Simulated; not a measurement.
Band offset of SrHfO3/SrSnO3 (001) on KTaO3 by the potential line-up, from a (001) superlattice of 4 unit cells of SrHfO3 and 4 of SrSnO3 (both in the cubic perovskite type), in-plane lattice that of KTaO3; the last plane of SrSnO3 is replaced by that of SrHfO3, so both interfaces are alike; the cell holds Sr8O24Hf5Sn3 (SrHfO3 and SrSnO3 held in this type, which need not be the stable form; untilted and non-polar, as the cell's symmetry holds it, where a distortion can lie lower). Offsets are the edge of SrSnO3 less that of SrHfO3.

Values marked by level come from PBE (plane waves to 420 eV, PAW); HSE06 (plane waves to 420 eV, PAW); HSE06 with spin-orbit coupling (plane waves to 420 eV, PAW). Geometries and values that name no level are of the first. Values not marked SOC have no spin–orbit coupling. Its k-point mesh 6×6×1, Fermi–Dirac width 0.01 eV. HSE06 ran on meshes of its own (4×4×1, 5×5×5); its edges and gaps are taken over the mesh and over extra points off it, mostly where PBE has its edges.

```csv
quantity (eV),SrHfO3,SrSnO3
valence edge over the bulk's mean potential (HSE06),4.463,3.136
conduction edge over the same (HSE06),9.745,6.198
```

In the superlattice the mean electrostatic potential energy in SrSnO3 lies +1.042 eV against that in SrHfO3 (PBE).

### Question
Work out the offsets and the type of alignment.

### Answer
Valence: 3.136 − (4.463) + (+1.042) = -0.285 eV. Conduction: 6.198 − (9.745) + (+1.042) = -2.505 eV. The junction is type II (staggered).
